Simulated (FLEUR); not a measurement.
# Short convergence ladders for InN (R3m, 2 atoms in the cell)

```xyz
2
Lattice="0.0000 2.4775 2.4775 2.4775 0.0000 2.4775 2.4775 2.4775 0.0000" Properties=species:S:1:pos:R:3 pbc="T T T"
In     0.0289     0.0289     0.0289
N      1.2388     1.2388     1.2388
```

Base method: LDA (Perdew-Zunger), all-electron FLAPW (FLEUR), scalar-relativistic valence run with FLEUR.

Base settings: Kmax = 4.5 1/bohr; GmaxXC = 13.5 1/bohr; xcFunctional = pz; jspins = 1; l_soc = F; mode = hist; fermiSmearingEnergy = 0.00073499 Htr; mesh (inpgen div1-3) = 4 4 4; inpgen gamma flag = true; Gmax = 13.5 1/bohr.

Core times come from one kind of shared machine, to one figure; runs under 30 s give none.

**The k-point mesh**

Moved along: kpt_gamma.

The second cell is the first with its lattice scaled by 0.98.

Only quantities that move along the ladder and can be compared are tabulated.

```tsv
kpt_div	free energy less the last step's (meV/atom)	energy of the compressed cell less the first (meV/atom)	core time / last (rough)
2 2 2	661.66	40.45	–
4 4 4	32.18	19.03	0.2
5 5 5	7.74	22.39	0.3
7 7 7	0.79	20.50	0.5
9 9 9	0.00	20.25	1
```

Coarsest kpt_div that holds the free energy within 5 meV/atom of the last step, with all finer ones: 7 7 7; the step before is off by 7.7 meV/atom.

Coarsest kpt_div that holds the energy of the compressed cell less the first within 1 meV/atom of the last step, with all finer ones: 7 7 7; the step before is off by 2.1 meV/atom.

**The k-point mesh at a smearing width of 0.05 eV**

In this ladder: fermiSmearingEnergy = 0.00183747 Htr. Moved along: kpt_gamma.

The second cell is the first with its lattice scaled by 0.98.

Only quantities that move along the ladder and can be compared are tabulated.

```tsv
kpt_div	free energy less the last step's (meV/atom)	energy of the compressed cell less the first (meV/atom)	core time / last (rough)
4 4 4	31.00	18.98	0.2
6 6 6	1.23	22.26	0.2
9 9 9	-0.49	20.26	1.0
10 10 10	0.00	19.76	1
```

Coarsest kpt_div that holds the free energy within 2 meV/atom of the last step, with all finer ones: 6 6 6, at about 0.2 of the last step's time; the step before is off by 31 meV/atom.

Coarsest kpt_div that holds the energy of the compressed cell less the first within 2 meV/atom of the last step, with all finer ones: 9 9 9; the step before is off by 2.5 meV/atom.

**The width of Fermi-Dirac smearing**

In this ladder: kpt_div = 7 7 7; kpt_gamma = false.

Narrow widths need finer meshes than wide ones, so the last steps can hold mesh noise.

Only quantities that move along the ladder and can be compared are tabulated; pressure and forces are left out, as mesh noise rules them at narrow widths.

```tsv
fermiSmearingEnergy	free energy less the last step's (meV/atom)	energy extrapolated to zero width less the last step's (meV/atom)	core time / last (rough)
0.0367493 Htr	-248.85	123.36	1
0.0183747 Htr	-26.40	16.47	1
0.0110248 Htr	-4.94	2.09	0.8
0.00367493 Htr	0.00	0.00	1
```

Widest fermiSmearingEnergy that holds the free energy within 2 meV/atom: not settled: the last two steps still differ by 4.9 meV/atom, over half the tolerance, so the ladder does not show it.

Widest fermiSmearingEnergy that holds the energy extrapolated to zero width within 1 meV/atom: not settled: the last two steps still differ by 2.1 meV/atom, over half the tolerance, so the ladder does not show it.

On the base run: the starting cell has typed, rounded lattice constants, without a prior relaxation at this level. Its lattice was rescaled by up to half a per cent. One atom was moved a little off its site on purpose. Values depend on the basis (sphere radii, cutoffs, local orbitals), which need not be converged. No gap is read from this output.

Left out of this page: 1 run of the series outside the window shown, repeating another row's setting, or not comparable.
